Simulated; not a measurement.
# Defect calculation: Sn_Si in metastable 2H silicon carbide

Method: PBE, PAW (plane waves to 420 eV). Cell: 96 sites, 3×2×2 of the eight-atom orthorhombic cell; final energies on a 2×2×2 shifted mesh. Site at the start: the Si site. No image correction is given for the charged cells, since their carriers aren't localised at the defect. Host gap at this level: 2.31 eV. A cell of this size leaves errors of a few tenths of an eV. The semilocal functional narrows the gap, so deep levels can fall outside it. Spin–orbit coupling is left out. Each state is the lowest found from its start.

```json
[
 {"charge": "+1*", "moment (μB)": "quenched", "largest move off a lattice site (Å)": "0.21", "image correction with alignment (eV)": "–"},
 {"charge": "0", "moment (μB)": "not spin-polarised", "largest move off a lattice site (Å)": "0.21", "image correction with alignment (eV)": "0.00"},
 {"charge": "−1*", "moment (μB)": "1.0", "largest move off a lattice site (Å)": "0.21", "image correction with alignment (eV)": "–"}
]
```

* At this level the carrier isn't localised at the defect: at charge +1 holes occupy the valence band; at charge −1 electrons occupy the conduction band. Such a state is shallow or no state of the defect, and this cell gives it no level.

Starting moments that weren't kept: charge +1 began with 1 μB and ended with 0.0.

Flagged in the runs: a host whose relaxation on this sampling wasn't shown to rest.
